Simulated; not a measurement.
The reference is BeTe in the zinc blende structure (space group F-43m, No. 216; a = 5.6637 Å). Axes: x, y, z lie along the cube axes.

The values are results of PBE (PAW; 420 eV plane waves; no spin-orbit coupling), not measurements.

Before the change:

| Quantity | Value |
|---|---|
| Valence-band top at Γ | 0.00, 0.00, 0.00 eV |
| Electron mass | 1.9 mₑ along k, 0.26 mₑ across (at X) |
| Band gap | 2.03 eV |

The change: uniaxial stress, 8 GPa tension along z, with the cell and atoms free to relax against it.

Problem. How does this affect the valence-band top at Γ?

Solution. The valence-band top at Γ (three highest levels, from the VBM) changes from 0.00, 0.00, 0.00 eV to 0.00, 0.00, -0.72 eV.

Problem. What happens to the electron mass?

Solution. The electron mass goes from 1.9 mₑ along k, 0.26 mₑ across (at X) to 0.28 mₑ along x, 2.4 mₑ along y, 0.29 mₑ along z (at X).

Problem. Estimate the effect on the strain response.

Solution. The strain response (xx, yy, zz) is (−2.13, −2.13, +10.02) %.

Problem. Estimate the effect on the band gap.

Solution. The band gap decreases by 0.34 eV to 1.69 eV.

Spin-orbit coupling, missing from the scalar runs, can matter with Te. Effective masses come from finite differences of ±0.01 Å⁻¹. Along k means along the line from Γ to the band edge. Beyond what the load breaks, stability against distortions was not tested.
